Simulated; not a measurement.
Si3Ge at 1730 K

System: composition Si3Ge, cell Si48Ge16, brought to this temperature after a much hotter stage, which lies above the measured melting points of both silicon and germanium, so the real alloy is a stable liquid here [in the run: it was liquid; mean temperature 1743 K (target 1730 K); density 3.26 g/cm³; mean pressure 0.6 GPa against a target of 0].

Method: PBE (plane waves, PAW).

```
Quantity                                                           Result
-----------------  ------------------------------------------------------
number of atoms                                                        64
time step                                   2.0 fs; target pressure 0 GPa
sampled time       7.0 ps (NVE); in preparation the cell's shape was held
plane-wave cutoff                                                  420 eV
k-points                                       one point, (1/4, 1/4, 1/4)
Fermi-Dirac width                                                0.149 eV
spin                                not polarised; no spin-orbit coupling
```

```json
{
  "mean_temperature": "1743 ± 8 K",
  "mean_pressure": "0.59 ± 0.10 GPa",
  "volume_per_atom": "20.0 Å³",
  "density": "3.26 g/cm³",
  "first peak of g(Ge-Si)": "2.60 Å, height 1.9",
  "first minimum of g(Ge-Si)": "near 3.4 Å",
  "first peak of g(Si-Si)": "2.43 Å, height 2.5",
  "first minimum of g(Si-Si)": "near 3.4 Å",
  "coordination of Si (bonds up to Ge-Si 3.38, Si-Si 3.42 Å)": "7.8 (8-fold 28 %, 7-fold 24 %, 9-fold 20 %)",
  "Ge-Si-Si angle": "mean 99°, spread 33°, most frequent near 92°",
  "Si-Si-Si angle": "mean 97°, spread 34°, most frequent near 52°",
  "Ge-Si-Ge angle": "mean 98°, spread 32°, most frequent near 86°",
  "Ge-Ge-Si angle": "mean 98°, spread 34°, most frequent near 88°",
  "state": "all species diffuse (liquid)",
  "diffusion coefficient of Si (no finite-size correction)": "26 × 10⁻⁵ cm²/s (± 4)",
  "mean frequency of the atoms' velocity spectrum (diffusion included)": "4.5 THz"
}
```

Preparation at the same level, by Langevin dynamics: ease 0.15 ps at 1360 K; melt 0.84 ps at 2720 K, volume free at 4 GPa; cool 0.28 ps from 2720 to 1839 K (3200 K/ps); cool 0.74 ps from 1839 to 1730 K (150 K/ps), volume free; settle 1.81 ps at 1730 K, volume free; hold 0.41 ps at 1730 K. The atoms began on random sites. They moved only 3.5 Å² (mean square) in the hot stage, but diffused much further in the sampled run, to 57 Å² (Ge) and 62 Å² (Si). The cell wasn't fully relaxed to the target pressure: the run's mean is 0.6 GPa. On the run's last frame a denser k-mesh moved the forces by 0.113 eV/Å rms, the static pressure by 0.00 GPa and the free energy by 3 meV/atom, which is about how far such values are converged. Warnings of the run: stress scf threshold loose, symmetry auto disabled.

The run lasts picoseconds, in a cell of about a nanometre.
